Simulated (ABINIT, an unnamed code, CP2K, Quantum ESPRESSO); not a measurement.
**One structure in several programs: N2 (P6_3/mmc, 4 atoms in the cell)**

Relaxation of cell and atoms. This is an ordered model of a molecular crystal, with all N2 molecules along c; in real P6_3/mmc nitrogen (the β phase) their orientations are disordered. LDA has no proper dispersion forces, so the volumes compare programs and don't predict solid nitrogen's density.

```
CELL_PARAMETERS angstrom
      4.16723     0.00000     0.00000
     -2.08361     3.60893     0.00000
      0.00000     0.00000     7.00600
ATOMIC_POSITIONS crystal
  N  0.33333 0.66667 0.32893
  N  0.66667 0.33333 0.67107
  N  0.66667 0.33333 0.82893
  N  0.33333 0.66667 0.17107
```

Shared settings, as the unnamed code writes them: kpoints.mp_grid.grid = 5 5 3; scf.occupations.method = fixed. Potentials and cutoffs stand in the table.

```csv
code,model,final volume (Å³/atom),gap on the mesh (eV),cutoff
unnamed code,"LDA (PW92), PAW files made with PBE",18.46,6.402,420 eV
Quantum ESPRESSO,"LDA (PZ), GBRV 1.5 ultrasoft (LDA) pseudopotentials",17.87,6.220,40 Ry
ABINIT,"LDA (PW92), norm-conserving pseudopotentials (PseudoDojo nc-sr-04 LDA standard)",18.33,6.344,1143 eV
CP2K,"LDA (Pade form), GPW, DZVP-MOLOPT-SR-GTH basis, GTH-PADE potentials (GTH_POTENTIALS)",17.78,6.281,grid 400 Ry
```

Gaps are read on the mesh.

The spread over the programs that give each value: final volume within 0.68 Å³/atom; gap on the mesh within 0.182 eV.

CP2K's cell ended slightly distorted from the hexagonal symmetry, with a longer c axis (7.00 Å) than in Quantum ESPRESSO (6.81 Å) and ABINIT (6.84 Å), so its row isn't for quite the same structure. CP2K uses small atom-centred bases, whose incompleteness enters pressures, forces and empty levels differently from a plane-wave cutoff. The same LDA comes in different parametrisations, which differ slightly. The programs treat the finite-basis stress differently while the cell relaxes: the unnamed code adds an estimate of it, ABINIT smooths its cutoff (ecutsm).

The starting cell comes from a database of computed structures (which also holds hypothetical and non-ambient phases and stackings), without a prior relaxation at this level.

Left out of this page: GPAW (not drawn, or without a comparable value); SIESTA (failed or unconverged).

Keys are those of the unnamed code.
